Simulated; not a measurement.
A structure of GaN-ML on GaN-ML (facing N atop N, which symmetry holds and which is mostly a maximum against sliding; GaN-ML a predicted or substrate-bound sheet, here free) off equilibrium:

```xyz
4
Lattice="3.2070 0.0000 0.0000 -1.6035 2.7774 0.0000 0.0000 0.0000 21.5500" Properties=species:S:1:pos:R:3 pbc="T T T"
Ga     0.0000     1.8516     9.0000
N      1.6035     0.9258     9.0000
Ga     0.0000     0.0000    12.5500
N      1.6035     0.9258    12.5500
```

Level of theory: PBE+D3(BJ) (plane waves to 420 eV, PAW). Spin–orbit coupling is left out. Its k-point mesh 12×12×1, Fermi–Dirac width 0.01 eV. A dipole correction is on.

What forces act on the atoms (eV/Å, in the order given)?


```tsv
atom	Fx	Fy	Fz
Ga1	0.000	0.000	-0.008
N2	0.000	0.000	-0.104
Ga3	0.000	0.000	0.008
N4	0.000	0.000	0.104
```
